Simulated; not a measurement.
GaP under load (space group I-4m2), the program with r2SCAN with spin-orbit coupling, rigid bands. Condition of this run: uniaxial stress along [001] of -7 GPa (compression positive) (the target of the relaxation). Band gap 1.44 eV, N_c = 2.33e19 cm⁻³ and N_v = 1.14e19 cm⁻³ at 300 K, conductivity masses along z (a = (0.00, 2.67, 2.90) Å; b = (2.67, 0.00, 2.90) Å; c = (2.67, 2.67, 0.00) Å) of 0.252 mₑ (electrons) and 0.413 mₑ (holes). Take k_BT = 0.02585 eV.

Q: Find the intrinsic carrier density and the intrinsic Fermi level.

A: n_i = √(N_c N_v) exp(−E_g/2k_BT) = 1.63e19 × exp(−27.85) = 1.3e7 cm⁻³. The level lies (k_BT/2) ln(N_v/N_c) = -9 meV from mid-gap (positive towards the conduction band). Each 0.1 eV added to the gap lowers n_i by a factor of 6.9.

Q: What built-in voltage has an abrupt junction with N_A = 1e17 and N_D = 1e18 cm⁻³, all dopants ionised?

A: V_bi = E_g/e − (k_BT/e) ln(N_c N_v/(N_A N_D)) = 1.44 − 0.02585 × 7.88 = 1.24 V, for the computed gap.

Q: A film of it is 8 nm thick, with its normal along the direction named. Estimate the confinement energies in an infinite well.

A: ħ²π²/(2m t²) = 0.376 eV·nm²/(m/mₑ × t²) gives 23.3 meV for electrons and 14.2 meV for holes, so the gap would widen to about 1.48 eV. Finite barriers and nonparabolic bands lower this, and with several valleys or bands the heaviest mass along the normal sets the lowest level, not this average.

Rigid bands with the computed gap; masses take one relaxation time for all states. Geometry: cell and atoms relaxed with PBEsol.
